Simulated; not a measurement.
**W: response to strain**

Start from W in the bcc (W type) structure (space group Im-3m, No. 229; a = 3.154 Å; relaxed with 0.1 eV smearing). Axes: x, y, z lie along the cube axes.

Strains are applied to the cell and any free atomic positions relax; under biaxial strain the out-of-plane vector relaxes too.

All numbers come from DFT with PBEsol, PAW potentials and a 420 eV plane-wave cutoff, no spin-orbit coupling.

Candidates:
(a) biaxial strain +3.00 %, plane normal [001], relaxed out of plane
(b) biaxial strain +1.50 %, plane normal [001], relaxed out of plane
(c) biaxial strain +0.50 %, plane normal [001], relaxed out of plane
(d) biaxial strain −1.50 %, plane normal [001], relaxed out of plane

Notes on the quantities. in-plane stress: mean in-plane stress (compression positive).

Problem. Order them by in-plane stress, lowest first.

Solution. (a) biaxial strain +3.00 %, plane normal [001], relaxed out of plane (-16.0 GPa), (b) biaxial strain +1.50 %, plane normal [001], relaxed out of plane (-8.4 GPa), (c) biaxial strain +0.50 %, plane normal [001], relaxed out of plane (-2.9 GPa), (d) biaxial strain −1.50 %, plane normal [001], relaxed out of plane (+9.2 GPa)

No phonon test of stability was made. The final runs are not spin-polarised.
